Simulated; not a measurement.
We consider antifluorite Na2O, described by r²SCANh (PAW).

Settings: plane-wave cutoff 520 eV, 8×8×8 k mesh, Fermi–Dirac smearing 0.01 eV, scalar-relativistic PAW data made under PBE.

The direct gap at Γ against volume; x = 100 ln(V/13.658 Å³). One gap is withheld.

| V (Å³/atom) | x | gap (eV) |
|---|---|---|
| 12.975 | -5.13 | 3.675 |
| 13.317 | -2.53 | 3.554 |
| 13.658 | 0.00 | 3.439 |
| 14.105 | 3.22 | 3.298 |
| 14.341 | 4.88 | ? |

Fit a straight line to the rows shown, give the volume deformation potential and predict the withheld gap.

Means of the 4 rows: x̄ = -1.110, ȳ = 3.4915 eV. Σ(x − x̄)(y − ȳ) = -1.7225 and Σ(x − x̄)² = 38.158, so the slope is -0.0451 eV per unit of x, and dE_g/d ln V = -4.5 eV. At x = 4.88: 3.4915 + (-0.0451) × (4.88 − (-1.110)) = 3.221 eV. The run gives 3.227 eV, 0.006 eV above the line, as the curve bends the same way over all rows.

The program is a code for electronic structure.
